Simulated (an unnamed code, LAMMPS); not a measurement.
**Σ163 (991) [1-10] symmetric tilt, annealed from start 1, in Al (fcc)**

Cell 36.49 × 17.15 × 26.70 Å, Al984, 984 atoms. Prepared with Mendelev's EAM (Al_mm.eam.fs) in LAMMPS: 40 ps at 600 K, cooling over 40 ps and minimisation with the cell free along the normal, at the potential's lattice parameter; then scaled to the PBE one. 

Calculation: PBE, support functions at accuracy medium on the grid of 420 eV (PAW; the unnamed code).

Basis: localised support functions (accuracy medium) on a full density matrix. k-points: zone centre alone; occupations: Fermi-Dirac, 0.10 eV; spin polarisation not allowed. No spin-orbit coupling.

```json
{
 "coordination (neighbours within 3.392 Å)": "0.6 % 9-fold, 3.7 % 10-fold, 7.3 % 11-fold, 87.8 % 12-fold, 0.6 % 13-fold",
 "Al-Al bonds, mean ± spread": "2.880 ± 0.071 Å",
 "pressure": "-0.99 GPa",
 "cost_of_the_final_run": "around 90 core-minutes (rough), 11 SCF iterations, 18 GiB"
}
```
